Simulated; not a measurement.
## A slab of composition AlN (6 atoms a cell, 4.3 Å from the lowest to the highest atom), a constructed model, named by its composition alone, at the in-plane lattice given

Level of theory: r2SCAN, at the PBE geometry (plane waves to 500 eV, PAW).

Set-up: 6 atoms; mesh 9x9x1; 0.025 eV smearing; dipole correction on; single point; on the structure that PBE left; no spin, no spin-orbit, no U.

End structure:

```yaml
crystal:
  lattice:
    - [3.24240, 0.00000, 0.00000]
    - [-1.62120, 2.80800, 0.00000]
    - [0.00000, 0.00000, 21.50000]
  atoms:
    - { symbol: Al, position: [0.33333, 0.66667, 0.37623] }
    - { symbol: N, position: [0.66667, 0.33333, 0.37188] }
    - { symbol: N, position: [0.33333, 0.66667, 0.47302] }
    - { symbol: Al, position: [0.66667, 0.33333, 0.47303] }
    - { symbol: Al, position: [0.33333, 0.66667, 0.56983] }
    - { symbol: N, position: [0.66667, 0.33333, 0.57415] }
```

| Property | Value |
|---|---|
| gap of the slab on its k-mesh | 4.00 eV |
| highest filled level below the top vacuum level | 5.68 eV |
| cost | around 13 core-seconds (rough) |
